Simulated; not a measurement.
# CdBr2, pressure series

Consider CdBr₂ (space group P6_3mc, No. 186; a = 3.980 Å, c = 12.567 Å; layered, stacked along the Cartesian z axis).

Cell and atoms are relaxed at each pressure.

Method: r2SCAN+rVV10, PAW, cutoff 500 eV, spin-orbit coupling left out. Band edges are taken on a Γ-centred 10 × 10 × 3 k-mesh, so an edge that lies between mesh points is missed.

Computed cases, in order: 0 GPa (base); pressure 1.8 GPa; pressure 4.2 GPa; pressure 9 GPa; pressure 18 GPa; pressure 30 GPa; pressure 45 GPa; pressure 60 GPa.

Between which two neighbouring cases does the gap, as seen on this k-mesh, turn between direct and indirect?

Between 0 GPa (base) (3.45 eV, direct at Γ) and pressure 1.8 GPa (3.47 eV, indirect, k = (0.100, 0.100, 0) in the run's primitive reciprocal basis → Γ). The whole series: 0 GPa (base): 3.45 eV, direct at Γ; pressure 1.8 GPa: 3.47 eV, indirect, k = (0.100, 0.100, 0) in the run's primitive reciprocal basis → Γ; pressure 4.2 GPa: 3.51 eV, indirect, k = (0.100, 0.100, 0) in the run's primitive reciprocal basis → Γ; pressure 9 GPa: 3.64 eV, indirect, k = (0.100, 0.100, 0) in the run's primitive reciprocal basis → Γ; pressure 18 GPa: 3.63 eV, indirect, Γ → M; pressure 30 GPa: 3.29 eV, indirect, Γ → M; pressure 45 GPa: 2.83 eV, indirect, Γ → M; pressure 60 GPa: 2.39 eV, indirect, Γ → M.

Load acts through the strain it causes; cell and atoms are relaxed under it. No phonon test of stability was made. No other phases were tried under pressure.
